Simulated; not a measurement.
Start from ZrN in the rock salt structure (space group Fm-3m, No. 225; relaxed with 0.1 eV smearing).

```xyz
2
Lattice="0.0000 2.2932 2.2932 2.2932 0.0000 2.2932 2.2932 2.2932 0.0000" Properties=species:S:1:pos:R:3 pbc="T T T"
N      0.0000     0.0000     0.0000
Zr     2.2932     2.2932     2.2932
```

Cartesian axes are those of the cell as printed.

All numbers come from an electronic-structure code, r2SCAN, PAW, cutoff 500 eV, no spin-orbit coupling.

Now apply this change: uniaxial strain ε_zz = −0.78 %, all other strain components held at zero; the atoms relax in the strained cell.

### Question
Predict the new energy relative to the base and stress.

### Answer
The energy goes up by 1.3 meV/atom; the stress (xx, yy, zz, yz, xz, xy; compression positive) comes out as (0.9, 0.9, 4.5, 0.0, 0.0, 0.0) GPa.

Whether these cells are dynamically stable was not tested. The final runs are not spin-polarised. An odd electron count without spin: ZrN.
